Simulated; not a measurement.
**Converging the k-point mesh: the (111) slab of Ru (cut from a parent of space group no. 225; 5 atoms in the cell)**

```xyz
5
Lattice="2.6890 0.0000 0.0000 1.3445 2.3287 0.0000 0.0000 0.0000 22.7821" Properties=species:S:1:pos:R:3 pbc="T T T"
Ru     1.3445     0.7762     7.0000
Ru     2.6890     1.5525     9.1955
Ru     0.0000     0.0000    11.3910
Ru     1.3445     0.7762    13.5865
Ru     2.6890     1.5525    15.7821
```

Method: PBE (plane waves, PAW).

Base settings: basis.ecutwfc = 420 eV; kpoints.mp_grid.grid = 13 13 1; hamiltonian.xc = pbe; hamiltonian.pseudopotentials = {kind: paw} (the program's default PAW files); scf.occupations.method = fermi_dirac; scf.occupations.width = 0.1 eV.

Only quantities that move along the ladder and can be compared are tabulated.

The count of work is k-points × plane waves × bands × iterations; it is no time. 

The starting cell comes from a database of computed structures (which also holds hypothetical and non-ambient phases and stackings), without a prior relaxation at this level. The slab is cut from that crystal, and its faces are unrelaxed. Its lattice was rescaled by up to half a per cent. Spin polarisation is off.

Steps (kpoints.mp_grid.grid): 3 3 1; 4 4 1; 5 5 1; 6 6 1; 8 8 1; 9 9 1; 10 10 1; 12 12 1; 13 13 1; 14 14 1; 16 16 1; 19 19 1; 22 22 1; 26 26 1; 31 31 1; 36 36 1.

### Question
What is the coarsest kpoints.mp_grid.grid that holds the forces within 0.005 eV/Å of the last step, with all finer ones?

### Answer
26 26 1; the step before is off by 0.007 eV/Å.

### Question
What is the coarsest kpoints.mp_grid.grid that holds the free energy within 2 meV/atom of the last step, with all finer ones?

### Answer
13 13 1, at 0.17 of the last step's count of work; the step before is off by 3.6 meV/atom.

| kpoints.mp_grid.grid | free energy less the last step's (meV/atom) | largest difference of a force vector from the last step's (eV/Å) | count of work / last |
|---|---|---|---|
| 3 3 1 | 616.89 | 0.310 | 0.027 |
| 4 4 1 | -46.66 | 0.037 | 0.036 |
| 5 5 1 | -59.42 | 0.048 | 0.045 |
| 6 6 1 | 22.42 | 0.097 | 0.063 |
| 8 8 1 | -5.99 | 0.053 | 0.079 |
| 9 9 1 | -3.66 | 0.034 | 0.11 |
| 10 10 1 | 6.39 | 0.043 | 0.13 |
| 12 12 1 | -3.64 | 0.029 | 0.17 |
| 13 13 1 | 1.76 | 0.018 | 0.17 |
| 14 14 1 | 1.23 | 0.020 | 0.19 |
| 16 16 1 | 0.66 | 0.007 | 0.24 |
| 19 19 1 | 0.13 | 0.011 | 0.31 |
| 22 22 1 | 0.26 | 0.007 | 0.41 |
| 26 26 1 | -0.10 | 0.002 | 0.55 |
| 31 31 1 | -0.05 | 0.001 | 0.76 |
| 36 36 1 | 0.00 | 0.000 | 1.0 |

Keys are those of the program.
